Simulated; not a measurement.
Band structure of ZnGeN₂ (Pna2_1, 16 atoms in the cell).

```yaml
crystal:
  lattice:
    - [5.45280, 0.00000, 0.00000]
    - [0.00000, 6.43529, 0.00000]
    - [0.00000, 0.00000, 5.19332]
  atoms:
    - { symbol: Zn, position: [0.58333, 0.87544, 0.99931] }
    - { symbol: Zn, position: [0.41667, 0.12456, 0.49931] }
    - { symbol: Zn, position: [0.91667, 0.37544, 0.49931] }
    - { symbol: Zn, position: [0.08333, 0.62456, 0.99931] }
    - { symbol: Ge, position: [0.07680, 0.12541, 0.00026] }
    - { symbol: Ge, position: [0.92320, 0.87459, 0.50026] }
    - { symbol: Ge, position: [0.42320, 0.62541, 0.50026] }
    - { symbol: Ge, position: [0.57680, 0.37459, 0.00026] }
    - { symbol: N, position: [0.59769, 0.85963, 0.39243] }
    - { symbol: N, position: [0.40231, 0.14037, 0.89243] }
    - { symbol: N, position: [0.90231, 0.35963, 0.89243] }
    - { symbol: N, position: [0.09769, 0.64037, 0.39243] }
    - { symbol: N, position: [0.56613, 0.39008, 0.35900] }
    - { symbol: N, position: [0.43387, 0.60992, 0.85900] }
    - { symbol: N, position: [0.93387, 0.89008, 0.85900] }
    - { symbol: N, position: [0.06613, 0.10992, 0.35900] }
```

Method of the run: PBEsol, default PAW files made with PBE (plane waves).

Settings: kpoints.mp_grid.grid = 4 3 4; hamiltonian.xc = pbesol; hamiltonian.pseudopotentials = {kind: paw} (the program's default PAW files); scf.occupations.method = fixed; kpoints.band_path.npoints = 16.

The starting cell comes from a database of computed structures (which also holds hypothetical and non-ambient phases and stackings), without a prior relaxation at this level.

Q: Predict the gap along the standard path and the places of the band edges.

A: The gap along the path is 1.82 eV, direct at Γ to within 0.01 eV.

Levels in eV from the top of the valence band on the path, bands 69 to 76. The labels take the axes in order of length (c < a < b), so in the reciprocal axes of the cell above X = (0, 0, ½), S = (½, 0, ½), Y = (½, 0, 0), Z = (0, ½, 0), U = (0, ½, ½), R = (½, ½, ½) and T = (½, ½, 0):
| point | 69 | 70 | 71 | 72 | 73 | 74 | 75 | 76 |
|---|---|---|---|---|---|---|---|---|
| Γ | -0.51 | -0.09 | -0.06 | 0.00 | 1.82 | 4.20 | 4.96 | 5.24 |
| X | -0.44 | -0.44 | -0.37 | -0.37 | 3.97 | 3.97 | 4.28 | 4.28 |
| S | -0.75 | -0.75 | -0.75 | -0.75 | 4.26 | 4.26 | 4.26 | 4.26 |
| Y | -0.55 | -0.55 | -0.28 | -0.28 | 4.09 | 4.09 | 4.75 | 4.75 |
| Z | -0.63 | -0.63 | -0.40 | -0.40 | 3.86 | 3.86 | 5.12 | 5.12 |
| U | -0.93 | -0.93 | -0.49 | -0.49 | 4.82 | 4.82 | 5.23 | 5.23 |
| R | -0.96 | -0.96 | -0.81 | -0.81 | 4.82 | 4.82 | 5.11 | 5.11 |
| T | -0.74 | -0.74 | -0.72 | -0.72 | 4.76 | 4.76 | 5.17 | 5.17 |

Keys are those of the program.
